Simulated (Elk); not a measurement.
Several settings converged on Y (P-3m1, 2 atoms in the cell)

```xyz
2
Lattice="1.8195 -3.1515 0.0000 1.8195 3.1515 0.0000 0.0000 0.0000 5.7128" Properties=species:S:1:pos:R:3 pbc="T T T"
Y      1.8195     1.0505     1.4782
Y      1.8195    -1.0505     4.2846
```

Base method: PBE, all-electron FP-LAPW, Elk's shipped species files, APW+lo basis with extra local orbitals run with Elk 10.2.4.

Base settings: xctype = 20; rgkmax = 8; stype = 3; swidth = 0.00367493 Ha; ngridk = 4 4 2; gmaxvr = 16 1/bohr; nxlo = 2; lorbcnd = true; lmaxi = 2.

**The density cutoff**

The second cell is the first with its lattice scaled by 0.98.

The mesh stays at the base's, so the ladder's end is converged at best in this setting alone.

Only quantities that move along the ladder and can be compared are tabulated.

| gmaxvr | free energy less the last step's (meV/atom) | energy of the compressed cell less the first (meV/atom) |
|---|---|---|
| 5.3 1/bohr | -4.45 | 30.51 |
| 6.2 1/bohr | -4.45 | 30.51 |
| 6.9 1/bohr | -0.93 | 31.78 |
| 7.5 1/bohr | 0.11 | 31.01 |
| 8.7 1/bohr | -0.38 | 31.17 |
| 9.7 1/bohr | -0.39 | 31.18 |
| 10.7 1/bohr | -0.28 | 31.18 |
| 12.3 1/bohr | -0.18 | 31.18 |
| 16 1/bohr | 0.00 | 31.18 |

Coarsest gmaxvr that holds the free energy within 2 meV/atom of the last step, with all finer ones: 6.9 1/bohr; the step before is off by 4.5 meV/atom.

Coarsest gmaxvr that holds the energy of the compressed cell less the first within 0.2 meV/atom of the last step, with all finer ones: 7.5 1/bohr; the step before is off by 0.59 meV/atom.

The energy difference between the two cells stays within 1 meV/atom of the last step's from 5.3 1/bohr on, the total only from 6.9 1/bohr on: much of the error is common to both cells and cancels.

The rows at 5.3 1/bohr and 6.2 1/bohr agree because Elk raises a gmaxvr that is below twice the plane-wave cutoff of the orbitals to that value. They are in effect one calculation, so their agreement says nothing about convergence: both lie about 4.5 meV/atom from the last step.

**The setting lmaxapw**

The mesh stays at the base's, so the ladder's end is converged at best in this setting alone.

Only quantities that move along the ladder and can be compared are tabulated.

```tsv
lmaxapw	free energy less the last step's (meV/atom)
6	-1.03
7	-0.20
9	-0.02
10	0.00
12	0.00
14	0.00
```

Coarsest lmaxapw that holds the free energy within 0.5 meV/atom of the last step, with all finer ones: 7; the step before is off by 1.0 meV/atom.

**The setting lmaxo**

The mesh stays at the base's, so the ladder's end is converged at best in this setting alone.

Only quantities that move along the ladder and can be compared are tabulated.

```tsv
lmaxo	free energy less the last step's (meV/atom)
3	3.34
4	-0.21
5	-0.79
7	-0.08
8	0.00
```

Coarsest lmaxo that holds the free energy within 0.5 meV/atom of the last step, with all finer ones: 7; the step before is off by 0.79 meV/atom.

On the base run: the starting cell has typed, rounded lattice constants, without a prior relaxation at this level. Its lattice was rescaled by up to half a per cent. One atom was moved a little off its site on purpose. Values depend on the basis (sphere radii, cutoffs, local orbitals), which need not be converged. Without a gap this mesh is coarse (it stands for a supercell whose shortest vector is 11 Å).

Left out of this page: 1 run of the series outside the window shown, repeating another row's setting, or not comparable.
